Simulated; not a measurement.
Consider Pt in the fcc (Cu type) structure (space group Fm-3m, No. 225; a = 3.9721 Å; relaxed with 0.1 eV smearing). Axes: x, y, z lie along the cube axes.

Method: PBE, no SOC.

Strains are applied to the cell and any free atomic positions relax.

One change was made to it. Results:

```csv
quantity,base,after
energy relative to the base (free energy F),0 meV/atom,+3.3 meV/atom
band gap,zero,zero
```

Question: Name the change that was made.
(A) uniaxial strain ε_zz = +3.00 %
(B) uniaxial strain ε_zz = +1.50 %
(C) uniaxial strain ε_zz = −0.50 %

Answer: B, uniaxial strain ε_zz = +1.50 %. For comparison, the energy relative to the base in the other runs: uniaxial strain ε_zz = +3.00 % gives +13 meV/atom; uniaxial strain ε_zz = −0.50 % gives +0.4 meV/atom.

Stability against distortions was not tested. The final runs are not spin-polarised. Pt lies near a magnetic instability that expansion can trigger; it was not tested.
